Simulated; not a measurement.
Consider a (110) superlattice of 8 layers of InP and 10 of CdSe (both in the zinc blende type), in-plane lattice that of CdSe; the cell holds In8P8Cd10Se10 (CdSe held in this type, which need not be the stable form). Offsets are the edge of CdSe less that of InP.

Methods: PBE (plane waves to 420 eV, PAW); r2SCAN (plane waves to 500 eV, PAW). Geometries and values that name no level are of the first. Scalar-relativistic, without spin–orbit coupling; PBE gaps are too small against experiment. Its k-point mesh 6×4×1, Fermi–Dirac width 0.01 eV.

Problem. Predict its period, gap and band alignment.

Solution. The period is 38.38 Å and the in-plane lattice vector comes out as 4.382 Å. The strain of bulk InP held on this lattice, in plane and along the normal is +3.99 and +3.96 %, then -2.18 % and the PBE gap of the superlattice over the mesh and listed points off it is 0.21 eV. The r2SCAN gap of the superlattice over the mesh and listed points off it is 0.62 eV and the valence offset (r2SCAN) comes out as -0.59 eV. The conduction offset (r2SCAN) is +0.12 eV. The alignment (r2SCAN) is type I (straddling).
